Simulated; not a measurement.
## Convergence series on C (P-1, 2 atoms in the cell)

```yaml
crystal:
  lattice:
    - [0.00000, 1.78038, 1.78038]
    - [1.78038, 0.00000, 1.78038]
    - [1.78038, 1.78038, 0.00000]
  atoms:
    - { symbol: C, position: [0.50757, 0.49619, 0.50114] }
    - { symbol: C, position: [0.74243, 0.75381, 0.74886] }
```

Method of the run: PBE0, PAW files made with PBE (plane waves).

The starting cell comes from a database of computed structures (which also holds hypothetical and non-ambient phases and stackings), without a prior relaxation at this level. Its atoms were displaced at random from the sites of space group no. 227. In the base run, with a pressure of about -6 GPa the cell is away from its equilibrium volume at this level. In the base run, forces exceed 1 eV/Å. The program's pressure includes its estimate of the finite-basis (Pulay) stress.

Held fixed: basis.ecutwfc = 420 eV; hamiltonian.xc = pbe0; hamiltonian.pseudopotentials = {kind: paw} (an earlier, softer set of the program's PAW files); scf.occupations.method = fixed.

One setting was refined from run 1 to run 5; energies are per atom, relative to the last run.

| run | ΔF (meV/atom) | pressure (GPa) | largest force (eV/Å) | gap on the mesh (eV) | k-points | iterations |
|---|---|---|---|---|---|---|
| 1 | 289.7 | -0.14 | 1.571 | 5.576 | 14 | 12 |
| 2 | 63.7 | -4.39 | 1.440 | 5.805 | 36 | 11 |
| 3 | 14.9 | -5.34 | 1.402 | 5.427 | 63 | 11 |
| 4 | 3.1 | -5.57 | 1.390 | 5.405 | 112 | 11 |
| 5 | 0.00 | -5.62 | 1.386 | 5.488 | 172 | 11 |

Question: The k-points column counts k and −k once. Which meshes, with equal divisions along the three axes, were run, and by which keyword?

Answer: kpoints.mp_grid.grid, over 3 3 3, 4 4 4, 5 5 5, 6 6 6, 7 7 7.

Keys are those of the program.
